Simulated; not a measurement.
## Point defect W on the In site + O interstitial in bixbyite In2O3

All values below come from PBE, PAW (plane waves to 420 eV). The supercell holds 80 host sites (1×1×1 repeats of the unit cell), with a 2×2×2 Γ-centred k-point sampling for the final energies. Sites at the start: the In(1,6-fold) site; void 2.60 Å away. Charged cells carry a point-charge image correction with potential alignment at far atoms. Dielectric constants: PBE linear response of the host. Host gap at this level: 0.94 eV. These values are not converged in cell size to better than tenths of an eV. PBE underestimates the host's gap, which shifts levels and can delocalise carriers. Spin–orbit coupling is left out, which matters for these heavy elements. Each state is the lowest found from its start.

```json
[
 {"charge": "+1", "moment (μB)": "not spin-polarised", "point group": "C1", "largest move off a lattice site (Å)": "0.78", "image correction with alignment (eV)": "0.27", "above the lowest spin state (eV)": "0.00"},
 {"charge": "0*", "moment (μB)": "quenched", "point group": "C1", "largest move off a lattice site (Å)": "0.78", "image correction with alignment (eV)": "–", "above the lowest spin state (eV)": "0.00"},
 {"charge": "−1*", "moment (μB)": "fractional", "point group": "–", "largest move off a lattice site (Å)": "0.77", "image correction with alignment (eV)": "–", "above the lowest spin state (eV)": "0.00"},
 {"charge": "−1*", "moment (μB)": "not spin-polarised", "point group": "C1", "largest move off a lattice site (Å)": "0.77", "image correction with alignment (eV)": "–", "above the lowest spin state (eV)": "0.01"}
]
```

* At this level the carrier isn't localised at the defect: at charge 0 electrons occupy the conduction band; at charge −1 electrons occupy the conduction band. Such a state is shallow or no state of the defect, and this cell gives it no level.

Point groups are those of the whole cell at tolerances of 0.03 and 0.1 Å ("near" where only the looser one holds); none is given for unsettled states.

Starting moments that weren't kept: charge 0 began with 1 μB and ended with 0.0; charge −1 began with 2 μB and ended with 0.2.

Flagged in the runs: a host whose relaxation on this sampling wasn't shown to rest, a strain field that reaches the edge of the cell, host ions not shown at rest.
